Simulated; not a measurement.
```xyz
8
Lattice="4.2701 0.0000 0.0000 -2.1350 3.6980 0.0000 0.0000 0.0000 27.8921" Properties=species:S:1:pos:R:3 pbc="T T T"
Sr     0.0000     0.0000     0.0000
Sr     0.0000     2.4653     3.4865
Sr     0.0000     4.9307     6.9730
Sr     0.0000     0.0000    10.4595
Sr     0.0000     2.4653    13.9461
Sr     0.0000     4.9307    17.4326
Sr     0.0000     0.0000    20.9191
Sr     0.0000     2.4653    24.4056
```

Level of theory: PBE (plane waves to 420 eV, PAW). No spin–orbit coupling. Its k-point mesh 27×27×6, Fermi–Dirac width 0.1 eV.

Task: This stack holds a planar fault. Which, and at what energy?

Result: 1 × intrinsic fault in 3C of Sr, layers hcccccch; about 10 mJ/m² each.
